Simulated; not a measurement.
System: cubic perovskite CsPbF₃. Method: BLYP (PAW).

Output (set-up and result lines):

```
Crystal: 5 atoms, lattice volume = 124.746 Å³
Basis set: ecut = 520 eV, 3407 PW (Γ), exchange–correlation on 80×80×80 points (8 copies of the dense FFT grid, shifted against one another)
Bands: 27, of which v1, the nominal top of the filled ones, is band 22 counted from 1 (21 counted from 0)
Symmetry: 48 space group operations
Space group: Pm-3m (ITA 221), of the structure as read, at distance tolerance 5.0e-5 Å
k-points: 35 of 512
Functional: x = b88, c = lyp
SCF iter   1: F=—  HF=-20061.201183 eV  |F-HF|=—  |Δ(HF+E_count)|=         —  Δρ=9.46e-3  dr2=5.65e-2
SCF iter   2: F=—  HF=-20061.189434 eV  |F-HF|=—  |Δ(HF+E_count)|=   1.17e-2  Δρ=3.26e-3  dr2=9.08e-3
  ...
SCF iter   7: F=—  HF=-20061.187459 eV  |F-HF|=—  |Δ(HF+E_count)|=   3.91e-8  Δρ=1.63e-6  dr2=4.71e-9
SCF iter   8: F=-20061.187459 eV  HF=-20061.187459 eV  |F-HF|=3.64e-12  |Δ(HF+E_count)|=  1.96e-10  Δρ=3.37e-7  dr2=1.79e-10
SCF 1 converged in 8 iterations: F = -20061.187459 eV  dr2 = 1.79e-10
SCF converged after 8 iterations
Free energy (F): -20061.187459 eV
Internal energy: -20061.187459 eV  (E = F + TS)
E sigma→0 (E₀):  -20061.187459 eV
Fermi energy:    5.702688 eV
--- Stress (GPa, compression-positive) ---
       -0.682261      -0.000000      -0.000000
        0.000000      -0.682261       0.000000
        0.000000       0.000000      -0.682261
  P = ⅓ Tr σ = -0.6823 GPa (-6.823 kbar)
```

Task: Write an input file that could have produced this run (the log leaves some choices open).

Result: Several could match; the one computed here: 
Input:
```yaml
crystal:
  lattice:
    - [4.996613321, 0.0, 0.0]
    - [0.0, 4.996613321, 0.0]
    - [0.0, 0.0, 4.996613321]
  atoms:
    - { symbol: Cs, position: [0.0, 0.0, 0.0] }
    - { symbol: Pb, position: [0.5, 0.5, 0.5] }
    - { symbol: F, position: [0.5, 0.0, 0.5] }
    - { symbol: F, position: [0.0, 0.5, 0.5] }
    - { symbol: F, position: [0.5, 0.5, 0.0] }
basis:
  ecutwfc: 520
  ecutrho_ratio: 4
  xc_grid: 2
kpoints:
  mp_grid: { grid: [8, 8, 8] }
hamiltonian:
  xc: blyp
  dispersion: none
  pseudopotentials: { kind: paw }
scf:
  occupations: { method: fermi_dirac, width: 0.01 }
  convergence: { dr2_threshold: 0.0000000005 }
output:
  forces: true
  stress: true
  eigenvalues: true
```

The cell is one volume of an energy–volume scan, off the minimum.

The PAW data were made under PBE.

Note: the cell is over a tenth larger than the published one: the level's own overestimate first of all, though another phase or state, or a fault of the published cell, is possible.

The program is a first-principles code.
